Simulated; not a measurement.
# Migration barriers: Cu-vacancy pair in hcp Ru, neutral cell

Consider Cu-vacancy pair (Cu on one host Ru site, one Ru site vacant) in hcp Ru, neutral cell. Computed with PBE, PAW (plane waves to 420 eV).

Cell of 36 host sites held at the relaxed PBE lattice; a 2×2×2 k-point mesh shifted by half a step along c; Fermi-Dirac width 0.10 eV, spin-restricted; finite-size errors left in. Static, classical nuclei. Forms of the defect that were not tried may lie lower.

Barriers: single points on a 4×4×4 k-point mesh shifted by half a step along c at the bands' geometries. The start sites' energies are from this mesh too. They depend strongly on the sampling: on the 2×2×2 mesh the higher site lies 0.20 eV over the lower, not 0.11 eV.

| Route | Start site over the lowest site run (eV) | Hop (Å) | Forward barrier (eV) | Backward barrier (eV) | Neighbours at the start | Neighbours at the saddle | Saddle order | Forward, on the band's own sampling (eV) |
|---|---|---|---|---|---|---|---|---|
| Cu and the vacancy change places (Cu-vacancy distance between ideal sites 2.72 Å throughout) | 0.11 | 2.68 | 1.07 | 1.07 | 4 Ru at 2.67, 2 Ru at 2.67, 3 Ru at 2.75, 2 Ru at 2.76 Å | Ru at 2.41, 2 Ru at 2.46, Ru at 2.61, 4 Ru at 2.87 Å | first order | 1.08 |
| Cu and the vacancy change places (Cu-vacancy distance between ideal sites 2.66 Å throughout) | 0.00 | 2.58 | 1.19 | 1.19 | 2 Ru at 2.65, Ru at 2.67, 4 Ru at 2.71, 2 Ru at 2.74, 2 Ru at 2.76 Å | 4 Ru at 2.46, 4 Ru at 3.03 Å | first order | 1.17 |

Paths come from CI-NEB runs.
